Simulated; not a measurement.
Surface: C(100) 2x1 dimer surface, 2 rows of 3 dimers, 6 layers, bottom layer H-capped and fixed; cell 10.1 x 7.5 Å; about 4 Å thick over the host's atoms, 24 atoms held. The numbers are results of PBE-D3(BJ) (plane waves to 420 eV, PAW), not measurements. Sampling: 1x2x1 k points. The slab states were run without spin polarisation. Results hold for this slab, coverage and mesh. No zero-point or entropy terms are included. Each state was relaxed from one prepared geometry.

One TMA a cell is brought to C(100)-2x1. Relaxed result near the molecule:

| atom | x (Å) | y (Å) | z (Å) |
|---|---|---|---|
| C(1) | 2.586 | 0.629 | 6.267 |
| C(2) | 10.774 | 1.888 | 5.584 |
| C(14) | 11.276 | 3.144 | 6.254 |
| C(15) | 2.621 | 3.144 | 6.306 |
| C(16) | 10.774 | 4.399 | 5.584 |
| C(29) | 2.586 | 5.659 | 6.267 |
| C(42) | 6.217 | 0.635 | 6.250 |
| C(43) | 7.608 | 0.635 | 6.268 |
| C(44) | 5.738 | 1.905 | 5.567 |
| C(45) | 8.081 | 1.906 | 5.581 |
| C(56) | 6.043 | 3.144 | 6.430 |
| C(57) | 7.726 | 3.144 | 6.442 |
| C(58) | 5.738 | 4.382 | 5.568 |
| C(59) | 8.081 | 4.382 | 5.581 |
| C(70) | 6.217 | 5.653 | 6.250 |
| C(71) | 7.608 | 5.653 | 6.267 |
| Al(a0) | 4.988 | 3.144 | 8.151 |
| C(a1) | 8.343 | 3.144 | 7.828 |
| H(a2) | 9.444 | 3.145 | 7.783 |
| H(a3) | 8.040 | 4.040 | 8.386 |
| H(a4) | 8.041 | 2.247 | 8.385 |
| C(a5) | 4.634 | 4.864 | 9.027 |
| H(a6) | 5.570 | 5.315 | 9.396 |
| H(a7) | 4.179 | 5.605 | 8.354 |
| H(a8) | 3.957 | 4.743 | 9.885 |
| C(a9) | 4.616 | 1.428 | 9.026 |
| H(a10) | 4.301 | 0.635 | 8.334 |
| H(a11) | 5.523 | 1.055 | 9.530 |
| H(a12) | 3.831 | 1.533 | 9.789 |

Q: What is the energy change on arrival against the free TMA and the slab before, and how much of it is dispersion?

A: -4.07 eV (negative: bound); the D3 term gives -0.80 eV of it. Bonds to the surface: C(56)-Al(a0) 2.02 Å, C(57)-C(a1) 1.52 Å. This is dissociative adsorption, not the binding of an intact molecule: one Al-C bond of TMA is broken, with Al(CH3)2 on one carbon of a surface dimer and the methyl on the other. The relaxation doesn't tell whether a barrier lies on the way from the gas.

Here TMA is trimethylaluminium monomer, Al(CH3)3.
